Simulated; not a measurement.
Consider PbSe in the rock salt structure (space group Fm-3m, No. 225; a = 6.218 Å). Axes: x, y, z lie along the cube axes.

All numbers come from PBE/PAW, no SOC, earlier PAW set.

Before the change:

| Property | Value |
|---|---|
| Smallest direct gap | 0.44 eV |

It is then changed as follows: the symmetric strain tensor [0.0188 -0.0045 -0.0191; -0.0045 -0.0150 0.0019; -0.0191 0.0019 -0.0027], atoms relaxed at fixed cell.

What does the calculation give for the energy relative to the base and smallest direct gap after the change?

The energy grows by 7.9 meV/atom; the smallest direct gap falls by 0.07 eV to 0.37 eV.

Spin-orbit coupling, missing from the scalar runs, can matter with Pb. No phonon test of stability was made. The zero or small gap of PbSe under strain tensor (xx, yy, zz, yz, xz, xy) = (+1.88, −1.50, −0.27, +0.20, −1.91, −0.45) % can change with the level of theory.
